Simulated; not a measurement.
Start from Si (space group P6_3/mmc, No. 194; a = 3.825 Å, c = 6.325 Å).

Structures relaxed with PBEsol/PAW, scalar-relativistic without spin-orbit coupling.

Base:

Simulated powder pattern, Cu Kα, λ = 1.54184 Å (kinematic, ideal powder, no thermal factors, no anomalous dispersion; the 8 strongest lines at most, above 2 %, up to 2θ = 90°):

| 2θ (°) | I/Imax (%) | hkl |
|---|---|---|
| 26.92 | 100 | (100) |
| 28.22 | 58 | (002) |
| 30.46 | 63 | (101) |
| 39.39 | 33 | (102) |
| 47.55 | 75 | (110) |
| 51.37 | 77 | (103) |
| 56.21 | 45 | (112) |
| 72.59 | 27 | (203) |

After one change:

Simulated powder pattern, Cu Kα, λ = 1.54184 Å (kinematic, ideal powder, no thermal factors, no anomalous dispersion; the 12 strongest lines at most, above 2 %, up to 2θ = 90°):

| 2θ (°) | I/Imax (%) |
|---|---|
| 18.91 | 85 |
| 32.00 | 35 |
| 35.79 | 100 |
| 36.79 | 100 |
| 38.36 | 86 |
| 40.57 | 49 |
| 41.78 | 73 |
| 48.75 | 37 |
| 54.37 | 50 |
| 64.96 | 56 |
| 66.90 | 34 |
| 71.41 | 40 |

**Question.** Name the change that was made.
(A) x(C) = 0.75, 8 atoms, P2/m
(B) x(C) = 0.375, 8 atoms, P3m1
(C) x(C) = 0.625, 8 atoms, Pm
(D) x(C) = 0.25, 8 atoms, P-6m2

**Answer.** A, x(C) = 0.75, 8 atoms, P2/m. Its volume per atom is 8.23 Å³ against 20.03 Å³, and its space group is P2/m (No. 10).

Each x is one ordered arrangement in a small cell, which overstates ordering effects compared with a random alloy. Each relaxation kept the symmetry of its starting cell; stability was not tested.
